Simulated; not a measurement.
Consider SnS2 in the CdI2 type structure (space group P-3m1, No. 164; a = 3.626 Å, c = 5.573 Å).

Modification: a hydrostatic pressure of 4.2 GPa.

Levels (PAW): PBEsol-D3(BJ) (420 eV, no spin-orbit coupling); r2SCAN (500 eV, no SOC); HSE06 (420 eV, no spin-orbit coupling); PBEsol+SOC (420 eV, with spin-orbit coupling); HSE06+SOC (420 eV, noncollinear with spin-orbit coupling).

One geometry, relaxed with PBEsol-D3(BJ), under each level:

Notes on the quantities. band gap: an upper bound where the band edge found is a saddle, since the true edge then lies off the k-points sampled; electron mass: principal values.

| level | band gap | lowest conduction level above the VBM at special points | electron mass |
|---|---|---|---|
| PBEsol-D3(BJ) | 0.66 eV | K 0.67 eV; L 1.20 eV; Γ 1.43 eV; M 1.51 eV | – |
| r2SCAN | [?] | [?] | [?] |
| HSE06 | 1.56 eV | K 1.57 eV; L 2.06 eV; Γ 2.47 eV | – |
| PBEsol+SOC | 0.66 eV | K 0.67 eV; L 1.21 eV; Γ 1.44 eV; M 1.51 eV | – |
| HSE06+SOC | 1.56 eV | K 1.57 eV; L 2.06 eV; Γ 2.47 eV | – |

Problem. Give the withheld r2SCAN results.

Solution. 
- r2SCAN, band gap: 1.04 eV
- r2SCAN, lowest conduction level above the VBM at special points: K 1.04 eV; L 1.56 eV; Γ 2.02 eV; M 1.85 eV
- r2SCAN, electron mass: 0.26, 0.55, 0.55 mₑ

Higher levels are single points at the geometry relaxed with the first level. HSE06 gaps are upper bounds (no full band path). The spin-orbit shifts are approximate. Masses are band curvatures over ±0.01 Å⁻¹ around the edge. Relaxations can't break the symmetry they start with, and stability was not tested.
